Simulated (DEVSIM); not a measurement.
System: illuminated In0.49Ga0.51P p-on-n cell, one wavelength, at 300 K.

```csv
layer (left to right),material,thickness (μm),Nd (cm⁻³),Na (cm⁻³),τn (s),τp (s),absorption coefficient (cm⁻¹)
1,In0.49Ga0.51P,0.0900,-,1.4e18,3.1e-11,3.4e-11,13000
2,In0.49Ga0.51P,13.0,7.5e15,-,1.1e-9,1.1e-9,13000
```

Left contact: ohmic, minority electron recombination velocity 5e5 cm/s. Right contact: ohmic, minority hole recombination velocity 30 cm/s. Voltage is applied to the left contact. Recombination: SRH at mid-gap, radiative, Auger. Light enters at the left, 6.1e17 photons cm⁻² s⁻¹, one pass, no reflection. Mobility is constant in doping.

This is a model device: material constants are rounded textbook-type values typed into the input, and sizes, dopings and lifetimes were drawn at random. Values at 300 K.

```csv
parameter,In0.49Ga0.51P
gap (eV),1.89
affinity (eV),4
permittivity,11.8
Nc (cm⁻³),9e17
Nv (cm⁻³),1.3e19
μn (cm²/Vs),1500
μp (cm²/Vs),80
B (cm³/s),1e-10
Cn (cm⁶/s),3e-30
Cp (cm⁶/s),3e-30
```

DEVSIM, 1D drift-diffusion, Boltzmann statistics, complete ionisation; no tunnelling, impact ionisation, image-force lowering or self-heating.

Problem. Tabulate band edges, carrier densities and field at zero bias, in the dark.

Solution. Energies count from the Fermi level of the right contact; mesh points crowd at the junctions.

```
x (μm)   Ec (eV)  Ev (eV)  n (cm⁻³)  p (cm⁻³)  field (V/cm)
-------  -------  -------  --------  --------  ------------
0.000      1.832   -0.058     < 1e2    1.4e18           ≈ 0
0.01711    1.832   -0.058     < 1e2    1.4e18           ≈ 0
0.03964    1.832   -0.058     < 1e2    1.4e18           ≈ 0
0.06309    1.832   -0.058     < 1e2    1.4e18           -57
0.08795    1.811   -0.079     < 1e2    6.2e17        -54000
0.1052     1.698   -0.192     < 1e2    7.8e15        -60000
0.1381     1.507   -0.383     < 1e2    4.8e12        -56000
0.2288     1.048   -0.842     < 1e2     92000        -45000
0.3658     0.533   -1.357     1.0e9     < 1e2        -30000
0.6178     0.141   -1.749    3.8e15     < 1e2         -3400
1.082      0.124   -1.766    7.5e15     < 1e2           ≈ 0
2.266      0.124   -1.766    7.5e15     < 1e2           ≈ 0
4.114      0.124   -1.766    7.5e15     < 1e2           ≈ 0
7.339      0.124   -1.766    7.5e15     < 1e2           ≈ 0
10.55      0.124   -1.766    7.5e15     < 1e2           ≈ 0
11.72      0.124   -1.766    7.5e15     < 1e2           ≈ 0
12.36      0.124   -1.766    7.5e15     < 1e2           ≈ 0
12.70      0.124   -1.766    7.5e15     < 1e2           ≈ 0
12.93      0.124   -1.766    7.5e15     < 1e2           ≈ 0
13.02      0.124   -1.766    7.5e15     < 1e2           ≈ 0
13.06      0.124   -1.766    7.5e15     < 1e2           ≈ 0
13.09      0.124   -1.766    7.5e15     < 1e2           ≈ 0
```
